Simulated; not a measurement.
## SiC under load (space group F-43m): band-edge transport data

Consider the following.

```xyz
2
Lattice="0.0000 2.2148 2.2148 2.2148 0.0000 2.2148 2.2148 2.2148 0.0000" Properties=species:S:1:pos:R:3 pbc="T T T"
Si     0.0000     0.0000     0.0000
C      1.1074     1.1074     1.1074
```

All values below come from PBE with spin-orbit coupling, rigid bands (plane waves, PAW). Condition of this run: hydrostatic pressure of -10 GPa (compression positive) (the target of the relaxation). Geometry: cell and atoms relaxed with PBEsol, then loaded as said.

The band gap comes out as 1.40 eV. The electron conductivity mass (300 K, dilute) is 0.31 mₑ and the hole conductivity mass (300 K, dilute) is 0.70 mₑ. The effective density of states N_c (300 K) is 1.5e19 cm⁻³, the effective density of states N_v (300 K) is 1.3e20 cm⁻³ and the density-of-states mass, electrons comes out as 0.70 mₑ. The density-of-states mass, holes comes out as 3.0 mₑ and the Seebeck coefficient, n-type 1e19 cm⁻³, 300 K is -253 μV/K. The best n-type power factor at 300 K for τ = 10 fs (best axis; densities from 1e16 to 1e21 cm⁻³ tried, whether or not they can be reached) is 7.7 μW/(cm·K²) at 3e19 cm⁻³. The Seebeck coefficient, p-type 1e19 cm⁻³, 300 K is 438 μV/K. The best p-type power factor at 300 K for τ = 10 fs (best axis; densities from 1e16 to 1e21 cm⁻³ tried, whether or not they can be reached) comes out as 29 μW/(cm·K²) at 3e20 cm⁻³.

Rigid bands; masses and Seebeck coefficients take one relaxation time τ for all states and one kind of carrier; polarons and phonon drag are left out. Geometry: cell and atoms relaxed with PBEsol.
